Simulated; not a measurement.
Base system: ZnF2 in the rutile structure (space group P4_2/mnm, No. 136; a = 4.717 Å, c = 3.129 Å). Axes: x, y, z lie along a, b, c of the conventional cell.

Calculations: Kohn–Sham DFT with the PBEsol functional, run with PAW and 420 eV plane waves, no SOC.

One thing is altered: a pure shear with ε_xz = ε_zx = 0.0167, atoms relaxed at fixed cell.

Q: Predict the stress tensor and what it implies for the stiffness.

A: Stress of the strained cell less that of the base (GPa, compression positive):
```
   0.06    0.00   -1.16
   0.00    0.05    0.00
  -1.16    0.00    0.02
```

Then −Δσ/γ with γ = 2ε = 0.0334 gives secant stiffness values (nonlinear terms included at this strain): C55 ≈ 35 GPa.

Stability against distortions was not tested.
